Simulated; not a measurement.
Consider this model of molten Zr20O42Si. The frame is taken from the liquid, at a set temperature of 3300 K (mean kinetic temperature of the stretch 3086 K), run with the CHGNet potential and a short-range wall. O atoms were pushed apart under 1.9 Å during the dynamics, to hinder bonds among them. The volume is set by the preparation, not predicted. It is a model cell: composition and starting density were chosen by hand, and all elements were melted together. The stretch lasted under a few ps.

```xyz
63
Lattice="9.3430 0.0000 0.0000 0.0000 9.3430 0.0000 0.0000 0.0000 9.3430" Properties=species:S:1:pos:R:3 pbc="T T T"
Zr     8.7151     7.7594     3.7052
Zr     0.3209     1.6852     2.5761
Zr     7.2425     7.5984     0.4619
Zr     6.3106     5.7537     5.5156
Zr     2.4273     2.4351     8.8190
Zr     7.0813     4.5464     2.2653
Zr     5.4146     0.1065     4.1782
Zr     3.2696     6.8884     5.4949
Zr     1.6203     4.6818     4.0209
Zr     4.0051     2.5961     2.7673
Zr     4.7482     0.0920     7.1222
Zr     1.8975     8.4930     9.3091
Zr     4.0867     6.9097     2.2539
Zr     4.7014     5.2140     8.5384
Zr     1.4832     5.2956     1.0603
Zr     0.9186     1.0316     6.2737
Zr     8.3469     1.8440     8.6961
Zr     7.6671     2.1617     5.0844
Zr     4.1654     3.0642     5.7513
Zr     0.2171     6.6031     6.8277
O      3.6944     0.5838     5.4920
O      0.2267     1.7591     4.5735
O      1.4200     6.7460     4.1452
O      5.1903     3.9866     3.5210
O      5.2709     5.3599     1.3681
O      7.9712     6.5600     1.8497
O      2.8315     5.5676     2.5742
O      4.4217     3.1574     8.1890
O      2.3575     0.9365     0.8459
O      9.1190     8.6469     5.8797
O      6.5586     0.4248     8.9004
O      8.4825     0.3991     0.6478
O      4.3749     0.7167     9.0472
O      3.0493     4.5342     0.1947
O      0.7852     3.2707     9.2853
O      7.7847     2.4346     3.0319
O      5.6389     8.3325     1.5842
O      6.4332     6.2926     8.4428
O      0.2897     6.5228     9.3169
O      2.3414     2.0973     6.8619
O      5.4704     2.0021     4.3245
O      6.6061     6.1360     3.7800
O      8.5806     1.9219     6.7708
O      4.5718     7.5357     6.9294
O      4.3137     5.2549     6.2016
O      1.2540     4.6429     6.5711
O      3.7196     0.2493     2.9552
O      7.5065     3.3375     0.6133
O      7.9974     5.7493     6.0913
O      7.4768     9.2090     3.9316
O      4.8513     7.4312     4.4258
O      2.2977     7.8379     1.7627
O      6.4678     0.6134     6.1986
O      5.4528     1.6647     1.8868
O      0.2272     8.8544     2.6107
O      0.5788     0.1918     8.1275
O      0.1005     4.8694     2.6196
O      2.8235     3.4007     4.6503
O      1.7375     7.9358     6.3562
O      3.6750     7.5599     8.9339
O      6.2905     3.8157     5.6982
O      1.7603     3.0525     2.5826
Si     5.5242     0.4491     0.6829
```

These are PBE, scalar-relativistic without spin-orbit coupling (plane waves to 420 eV, PAW) values and carry that method's errors. Sampling: the zone centre alone; Fermi-Dirac width 0.1 eV; no spin polarisation.

Q: What static pressure (without the ions' kinetic part) does the frame have on this sampling and cutoff?

A: 76.9 kbar

Q: Predict the force on each atom.

A: 
```json
[
 {"atom": "Zr1", "Fx": "-0.25", "Fy": "-2.11", "Fz": "2.21"},
 {"atom": "Zr2", "Fx": "-1.65", "Fy": "-2.50", "Fz": "-2.47"},
 {"atom": "Zr3", "Fx": "1.42", "Fy": "-0.14", "Fz": "-1.25"},
 {"atom": "Zr4", "Fx": "-5.98", "Fy": "0.61", "Fz": "1.15"},
 {"atom": "Zr5", "Fx": "2.83", "Fy": "0.44", "Fz": "1.21"},
 {"atom": "Zr6", "Fx": "-0.56", "Fy": "-1.23", "Fz": "-0.83"},
 {"atom": "Zr7", "Fx": "-0.86", "Fy": "-1.33", "Fz": "-2.87"},
 {"atom": "Zr8", "Fx": "-1.99", "Fy": "1.58", "Fz": "1.99"},
 {"atom": "Zr9", "Fx": "-5.38", "Fy": "2.67", "Fz": "-0.05"},
 {"atom": "Zr10", "Fx": "0.57", "Fy": "-1.86", "Fz": "-0.18"},
 {"atom": "Zr11", "Fx": "1.30", "Fy": "-0.22", "Fz": "1.78"},
 {"atom": "Zr12", "Fx": "1.57", "Fy": "-0.90", "Fz": "1.65"},
 {"atom": "Zr13", "Fx": "1.45", "Fy": "4.16", "Fz": "-1.37"},
 {"atom": "Zr14", "Fx": "0.08", "Fy": "0.50", "Fz": "0.59"},
 {"atom": "Zr15", "Fx": "-3.48", "Fy": "-0.24", "Fz": "-1.09"},
 {"atom": "Zr16", "Fx": "0.07", "Fy": "-6.74", "Fz": "-0.81"},
 {"atom": "Zr17", "Fx": "-1.10", "Fy": "0.11", "Fz": "5.33"},
 {"atom": "Zr18", "Fx": "-6.08", "Fy": "-0.79", "Fz": "-1.83"},
 {"atom": "Zr19", "Fx": "6.07", "Fy": "-0.92", "Fz": "4.62"},
 {"atom": "Zr20", "Fx": "2.42", "Fy": "-0.34", "Fz": "1.01"},
 {"atom": "O21", "Fx": "0.60", "Fy": "0.42", "Fz": "1.54"},
 {"atom": "O22", "Fx": "1.62", "Fy": "0.74", "Fz": "-1.27"},
 {"atom": "O23", "Fx": "-0.20", "Fy": "-0.97", "Fz": "1.89"},
 {"atom": "O24", "Fx": "-0.94", "Fy": "1.61", "Fz": "-2.01"},
 {"atom": "O25", "Fx": "0.32", "Fy": "0.90", "Fz": "-1.29"},
 {"atom": "O26", "Fx": "-0.98", "Fy": "0.58", "Fz": "0.17"},
 {"atom": "O27", "Fx": "-0.91", "Fy": "-3.44", "Fz": "1.66"},
 {"atom": "O28", "Fx": "0.53", "Fy": "1.08", "Fz": "-2.16"},
 {"atom": "O29", "Fx": "-2.12", "Fy": "1.62", "Fz": "-0.16"},
 {"atom": "O30", "Fx": "-2.11", "Fy": "-2.16", "Fz": "-1.67"},
 {"atom": "O31", "Fx": "3.28", "Fy": "-1.24", "Fz": "-3.67"},
 {"atom": "O32", "Fx": "1.05", "Fy": "0.49", "Fz": "1.81"},
 {"atom": "O33", "Fx": "-4.68", "Fy": "0.68", "Fz": "-2.86"},
 {"atom": "O34", "Fx": "-0.51", "Fy": "-0.31", "Fz": "-0.01"},
 {"atom": "O35", "Fx": "-1.78", "Fy": "0.11", "Fz": "0.34"},
 {"atom": "O36", "Fx": "1.09", "Fy": "1.80", "Fz": "0.24"},
 {"atom": "O37", "Fx": "1.03", "Fy": "0.80", "Fz": "-1.15"},
 {"atom": "O38", "Fx": "0.75", "Fy": "0.50", "Fz": "0.30"},
 {"atom": "O39", "Fx": "1.01", "Fy": "1.37", "Fz": "-2.81"},
 {"atom": "O40", "Fx": "2.57", "Fy": "1.71", "Fz": "1.11"},
 {"atom": "O41", "Fx": "-1.11", "Fy": "0.60", "Fz": "1.85"},
 {"atom": "O42", "Fx": "2.76", "Fy": "-0.36", "Fz": "-3.62"},
 {"atom": "O43", "Fx": "0.07", "Fy": "1.94", "Fz": "0.74"},
 {"atom": "O44", "Fx": "1.29", "Fy": "0.09", "Fz": "-1.84"},
 {"atom": "O45", "Fx": "-1.33", "Fy": "-1.44", "Fz": "0.87"},
 {"atom": "O46", "Fx": "-0.40", "Fy": "3.62", "Fz": "-1.96"},
 {"atom": "O47", "Fx": "1.06", "Fy": "0.71", "Fz": "1.43"},
 {"atom": "O48", "Fx": "-0.09", "Fy": "0.67", "Fz": "-0.39"},
 {"atom": "O49", "Fx": "5.23", "Fy": "0.80", "Fz": "1.30"},
 {"atom": "O50", "Fx": "-2.23", "Fy": "1.05", "Fz": "0.05"},
 {"atom": "O51", "Fx": "-1.56", "Fy": "-0.49", "Fz": "-1.58"},
 {"atom": "O52", "Fx": "0.66", "Fy": "-2.53", "Fz": "0.14"},
 {"atom": "O53", "Fx": "-1.41", "Fy": "0.17", "Fz": "-0.39"},
 {"atom": "O54", "Fx": "1.22", "Fy": "-0.97", "Fz": "-3.13"},
 {"atom": "O55", "Fx": "2.35", "Fy": "3.12", "Fz": "-1.05"},
 {"atom": "O56", "Fx": "0.71", "Fy": "1.99", "Fz": "-0.45"},
 {"atom": "O57", "Fx": "0.10", "Fy": "-0.59", "Fz": "0.57"},
 {"atom": "O58", "Fx": "-0.48", "Fy": "-1.79", "Fz": "-1.91"},
 {"atom": "O59", "Fx": "3.51", "Fy": "-1.42", "Fz": "1.96"},
 {"atom": "O60", "Fx": "-1.59", "Fy": "-1.87", "Fz": "1.71"},
 {"atom": "O61", "Fx": "1.61", "Fy": "-2.37", "Fz": "1.23"},
 {"atom": "O62", "Fx": "1.56", "Fy": "-0.18", "Fz": "-0.69"},
 {"atom": "Si63", "Fx": "-1.99", "Fy": "2.22", "Fz": "6.34"}
]
```
(forces in eV/Å)
